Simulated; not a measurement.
**GeTe: pressure 100 GPa**

Base system: GeTe (space group R3m, No. 160; a = 4.1870 Å, c = 11.0604 Å (hexagonal axes); layered).

One thing is altered: a hydrostatic pressure of 100 GPa.

Computed with r2SCAN (PAW, without spin-orbit coupling). Settings: 10×10×10 k-points, 0.05 eV Fermi–Dirac smearing.

| quantity | base | changed | shift |
|---|---|---|---|
| space group | R3m (No. 160) | Fm-3m (No. 225) | – |
| shortest interatomic distance | 281.5 pm | 247.5 pm | -33.94 pm |
| enthalpy H = E + PV relative to the base's energy | – | +11.59 eV/atom | – |
| band gap (an upper bound: an edge found on the path is not a true extremum; the base alone) | 0.64 eV | zero | – |

Final structure:

```
GeTe
1.0
    1.75025     1.01051     2.85815
   -1.75025     1.01051     2.85815
    0.00000    -2.02101     2.85815
Ge Te
1 1
Direct
  0.25000   0.25000   0.25000
  0.75000   0.75000   0.75000
```

The mesh was chosen for an insulator and is coarse for the gapless case. With Te present, leaving out spin-orbit coupling can change the band edges. Load acts through the strain it causes; cell and atoms are relaxed under it. Whether these cells are dynamically stable was not tested. Competing high-pressure phases were not computed. All final runs are without spin polarisation. Along this pressure series the structure jumps between pressure 7 GPa and pressure 15 GPa; cells beyond that are another form of it. No dispersion term is included, though the crystal is made of layers, chains or molecules, so its spacings can come out too wide.
